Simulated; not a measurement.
# LiAlO2 (R-3m, No. 166; cell taken from a computed entry)

These are PBE-D3(BJ) (plane waves, PAW) values and carry that method's errors.

Numerical settings: plane-wave cutoff 500 eV, 16×16×16 k mesh, Fermi–Dirac smearing 0.05 eV, scalar-relativistic PAW data made under PBE.

Cell (relaxed at this level):

```xyz
4
Lattice="1.3997 0.8081 4.7000 -1.3997 0.8081 4.7000 0.0000 -1.6162 4.7000" Properties=species:S:1:pos:R:3 pbc="T T T"
Li     0.0000     0.0000     0.0000
Al     0.0000     0.0000     7.0499
O      0.0000     0.0000     3.3771
O      0.0000     0.0000    10.7228
```

| Item | Value |
|---|---|
| band gap | 6.53 eV (on the SCF k mesh) |

Note: the relaxation could not lower the start's symmetry, so the cell can be a saddle point above a distorted one.

Computed values are for the static lattice.

It cost about 70 core-seconds (a rough figure) of CPU time.
